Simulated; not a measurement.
A set of related cells and their density of states at the Fermi level.

Cell A: ZrB2 (P6/mmm), 3 atoms in the cell, k-point mesh 12×12×10 on the run's own vectors.
Space group P6/mmm (No. 191); a = b = 3.1707 Å, c = 3.5431 Å, α = β = 90.00°, γ = 120.00°

```tsv
atom	site	symmetry	x	y	z
Zr	1a	6/mmm	0.0000	0.0000	0.0000
B	2d	-6m2	0.3333	0.6667	0.5000
```

Cell B: NbB2 (P6/mmm), 3 atoms in the cell; spin state with PBE: run without spin, k-point mesh 12×12×10 on the run's own vectors.
```yaml
crystal:
  lattice:
    - [3.10752, 0.00000, 0.00000]
    - [-1.55376, 2.69119, 0.00000]
    - [0.00000, 0.00000, 3.33041]
  atoms:
    - { symbol: Nb, position: [0.00000, 0.00000, 0.00000] }
    - { symbol: B, position: [0.33333, 0.66667, 0.50000] }
    - { symbol: B, position: [0.66667, 0.33333, 0.50000] }
```

Plane-wave PAW calculations with the program, its default PAW set, cutoff 500 eV. The structures are at rest with PBE; other levels are single points on them. Neutral cells; Fermi-Dirac smearing of at most 0.05 eV in the solids, energies taken to zero width. The lattices are those relaxed with PBE, so at other levels the solids can be strained. Spin-orbit coupling is left out. A dispersion term ran beside these levels; it doesn't touch the electrons. Both spins, broadened by a Gaussian of 0.2 eV on the run's mesh.

**Question.** Predict the density of states at the Fermi level (states/eV per atom) of each cell with r2SCAN.

**Answer.** 
```json
[
 {"system": "A", "r2SCAN": "0.10"},
 {"system": "B", "r2SCAN": "0.31"}
]
```

With r2SCAN the value of B exceeds that of A by 0.21 states/eV per atom.
